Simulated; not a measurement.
Structure of amorphous Si24O24C12N12 (periodic cell): The frame is taken from the quench, at a set temperature of 300 K (mean kinetic temperature of the stretch 376 K), run with the CHGNet potential and a short-range wall. O and N atoms were pushed apart under 1.9 Å during the dynamics, to hinder bonds among them. The volume is set by the preparation, not predicted. It is a model cell: composition and starting density were chosen by hand, and all elements were melted together. Levels lie close to the Fermi energy in this frame, and no moments were tried. The stretch lasted under a few ps.

```
CELL_PARAMETERS angstrom
      9.89293     0.00000     0.00000
      0.00000     9.89293     0.00000
      0.00000     0.00000     9.89293
ATOMIC_POSITIONS crystal
  Si 0.50988 0.94865 0.66902
  Si 0.85711 0.47077 0.68802
  Si 0.11847 0.82182 0.32699
  Si 0.96131 0.12266 0.46760
  Si 0.05177 0.64627 0.49278
  Si 0.30742 0.20878 0.14689
  Si 0.40253 0.81756 0.40524
  Si 0.90095 0.94284 0.18705
  Si 0.69252 0.78670 0.38450
  Si 0.22103 0.56818 0.24054
  Si 0.54427 0.24671 0.08427
  Si 0.82252 0.17282 0.00456
  Si 0.06135 0.19373 0.25995
  Si 0.53280 0.55369 0.31031
  Si 0.38502 0.41733 0.88586
  Si 0.43783 0.95216 0.99860
  Si 0.93316 0.69946 0.19224
  Si 0.32136 0.68986 0.94765
  Si 0.32956 0.21847 0.63462
  Si 0.60162 0.52911 0.99950
  Si 0.71813 0.98687 0.59218
  Si 0.40203 0.37637 0.36738
  Si 0.69898 0.23986 0.56835
  Si 0.24775 0.78656 0.65499
  O  0.20621 0.63745 0.56618
  O  0.75789 0.40050 0.57149
  O  0.21885 0.12979 0.26486
  O  0.26700 0.88156 0.33319
  O  0.95346 0.71863 0.93564
  O  0.35847 0.35630 0.72954
  O  0.24937 0.42818 0.32352
  O  0.34315 0.82173 0.03996
  O  0.65708 0.61898 0.39763
  O  0.94889 0.27974 0.02163
  O  0.93277 0.57758 0.58436
  O  0.54785 0.86629 0.34901
  O  0.62495 0.81138 0.86465
  O  0.69705 0.20703 0.10952
  O  0.39094 0.25521 0.48279
  O  0.94625 0.06467 0.29257
  O  0.75362 0.84420 0.52132
  O  0.38014 0.66416 0.33029
  O  0.24768 0.72398 0.80883
  O  0.46019 0.59817 0.89998
  O  0.57124 0.57963 0.15479
  O  0.84906 0.01965 0.05190
  O  0.41816 0.08550 0.69568
  O  0.01840 0.27365 0.39592
  C  0.53704 0.89822 0.85498
  C  0.19176 0.31715 0.05347
  C  0.72354 0.15974 0.73295
  C  0.10586 0.90987 0.58415
  C  0.08965 0.06033 0.58966
  C  0.23223 0.44362 0.99319
  C  0.06023 0.27553 0.10113
  C  0.77822 0.55722 0.94609
  C  0.06549 0.63922 0.30613
  C  0.06717 0.28153 0.68804
  C  0.14841 0.17505 0.65675
  C  0.88767 0.64680 0.00761
  N  0.03994 0.84161 0.48911
  N  0.99010 0.36109 0.73028
  N  0.54294 0.36600 0.96308
  N  0.24123 0.57988 0.06120
  N  0.40297 0.83255 0.57616
  N  0.03134 0.84793 0.18207
  N  0.41658 0.11521 0.04675
  N  0.78552 0.16279 0.84007
  N  0.44677 0.27371 0.22166
  N  0.80117 0.11525 0.49296
  N  0.79350 0.82632 0.25355
  N  0.79408 0.51188 0.83152
```

Method: PBE, scalar-relativistic without spin-orbit coupling (plane waves to 420 eV, PAW). Sampling: the zone centre alone; Fermi-Dirac width 0.02 eV; no spin polarisation. One k-point is coarse where levels lie close to the Fermi energy, as here: forces can move by some tenths of an eV/Å on a denser mesh.

Question: What static pressure (without the ions' kinetic part) does the frame have on this sampling and cutoff?

Answer: 4.72 GPa

Question: What forces act on the atoms?

Answer: 
```tsv
atom	Fx	Fy	Fz
Si1	-1.77	0.66	0.41
Si2	0.69	-0.35	-1.78
Si3	-1.44	0.35	-0.24
Si4	1.47	0.51	0.36
Si5	-0.25	0.50	1.99
Si6	-0.42	-0.92	0.08
Si7	-0.62	-0.18	-0.37
Si8	-3.21	1.76	-0.49
Si9	-0.51	-0.35	-1.63
Si10	0.25	0.68	-0.88
Si11	-1.44	-1.36	0.03
Si12	-0.27	0.45	-0.78
Si13	1.90	0.08	-0.77
Si14	-0.71	1.67	1.20
Si15	-0.50	-0.58	-0.23
Si16	0.46	1.47	0.03
Si17	-1.46	0.29	-0.59
Si18	-0.71	-1.12	1.26
Si19	1.18	-0.56	1.23
Si20	0.36	-0.08	-0.30
Si21	0.22	2.04	1.12
Si22	1.17	-3.90	-1.08
Si23	-2.07	2.10	-0.65
Si24	-0.54	-1.03	-1.31
O25	-1.00	1.37	0.11
O26	0.51	-0.58	0.87
O27	-1.34	0.24	-0.15
O28	1.36	0.63	0.29
O29	2.03	1.29	-1.87
O30	0.57	0.32	1.34
O31	0.22	0.33	0.18
O32	0.14	0.90	0.90
O33	-0.08	1.31	-0.02
O34	-1.25	0.50	-0.43
O35	1.06	1.24	-0.80
O36	0.02	0.05	0.04
O37	2.18	-2.36	0.46
O38	1.12	0.08	0.14
O39	-0.92	1.13	0.24
O40	1.31	1.44	0.45
O41	0.86	-1.27	0.67
O42	1.18	-1.35	-0.24
O43	-0.13	0.74	-0.65
O44	0.11	-1.32	0.14
O45	-0.13	-0.29	-0.42
O46	1.11	-1.09	0.68
O47	-1.30	1.68	-0.73
O48	-0.73	-1.41	1.20
C49	-0.72	0.95	-1.90
C50	-1.94	0.01	1.74
C51	1.73	-2.26	-0.55
C52	2.00	4.55	3.14
C53	-0.76	-4.27	-1.38
C54	2.31	-0.02	-2.07
C55	0.65	0.19	-1.66
C56	-0.34	1.92	4.85
C57	0.95	-1.43	2.06
C58	1.35	-2.19	-0.30
C59	1.26	0.88	0.21
C60	-2.59	-1.34	1.41
N61	-0.59	-2.86	-2.91
N62	-1.15	1.17	0.26
N63	-0.84	1.72	-1.22
N64	-0.89	-1.14	1.07
N65	-0.77	-0.35	1.27
N66	2.96	-0.31	-1.87
N67	0.39	-1.06	-1.26
N68	-0.63	1.01	2.07
N69	0.42	2.58	2.36
N70	-2.17	-0.31	0.54
N71	0.81	-1.96	-0.45
N72	-0.10	-1.18	-4.43
```
(forces in eV/Å)
